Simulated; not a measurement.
Monolayer GaS

These are HSE06, at the PBE geometry (plane waves to 420 eV, PAW) values and carry that method's errors.

Set-up: 4 atoms; mesh 6x6x1; 0.025 eV smearing; dipole correction on; single point; on the structure that PBE left under its start's symmetry; no spin, no spin-orbit, no U.

- gap of the slab on its k-mesh = 3.24 eV
- highest filled level below the top vacuum level = 6.84 eV
- cost = about 2.6 core-minutes (a rough figure)
